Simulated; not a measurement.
TlBr under load (space group P4/mmm), r2SCAN+D4 with spin-orbit coupling, rigid bands. Condition of this run: biaxial stress xx = yy = -1 GPa (compression positive) (the target of the relaxation). Band gap 1.65 eV, N_c = 4.87e18 cm⁻³ and N_v = 1.55e19 cm⁻³ at 300 K, conductivity masses along z (a = (4.06, 0.00, 0.00) Å; b = (0.00, 4.06, 0.00) Å; c = (0.00, 0.00, 3.92) Å) of 0.311 mₑ (electrons) and 0.606 mₑ (holes). Take k_BT = 0.02585 eV.

Problem. What built-in voltage has an abrupt junction with N_A = 1e16 and N_D = 1e18 cm⁻³, all dopants ionised?

Solution. V_bi = E_g/e − (k_BT/e) ln(N_c N_v/(N_A N_D)) = 1.65 − 0.02585 × 8.93 = 1.42 V, for the computed gap.

Problem. What thermal injection velocity √(2k_BT/πm) limits a ballistic channel along the direction named?

Solution. 9.65e6 cm/s for electrons and 6.91e6 cm/s for holes, a ratio of √(m_h/m_e) = 1.40, for dilute carriers.

Problem. A film of it is 3 nm thick, with its normal along the direction named. Estimate the confinement energies in an infinite well.

Solution. ħ²π²/(2m t²) = 0.376 eV·nm²/(m/mₑ × t²) gives 134 meV for electrons and 68.9 meV for holes, so the gap would widen to about 1.85 eV. Finite barriers and nonparabolic bands lower this, and with several valleys or bands the heaviest mass along the normal sets the lowest level, not this average.

Rigid bands with the computed gap; masses take one relaxation time for all states. Geometry: cell and atoms relaxed with r2SCAN+D4.
